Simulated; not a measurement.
Structures of equal composition on the (113) surface of silicon: 1 pair of surface atoms bonded, C on one of 4 surface atoms, no caps; 1 pair of surface atoms bonded, C on one of 4 atoms under the surface, no caps. The slabs share one bottom face, and each structure is named by its start. These are constructed structures in small cells; real faces may alloy, dewet or reconstruct in larger ones, and not all known structures of the face are among them. Slabs of about 17 Å, Fermi-Dirac smearing of 0.025 eV. Bottom of the slabs: built like the top, H on every dangling bond, free. Relaxed from the named starts with such symmetry as they have, on meshes of like density; energies extrapolated to zero smearing; spin only where a row says so; no spin-orbit coupling, no U. Brackets mark spin-polarised runs, whose order is one that fits the cell. Where a second, spin-polarised start was run, the lower counts.

The numbers are results of PBE (plane waves to 420 eV, PAW), not measurements.

Order them by energy per 1x1 cell (lowest first) at the level PBE.

1 pair of surface atoms bonded, C on one of 4 surface atoms, no caps (0.000 eV, gap 0.56 eV on the mesh), 1 pair of surface atoms bonded, C on one of 4 atoms under the surface, no caps (0.460 eV (1 Si–Si bonds formed), gap 0.29 eV on the mesh)
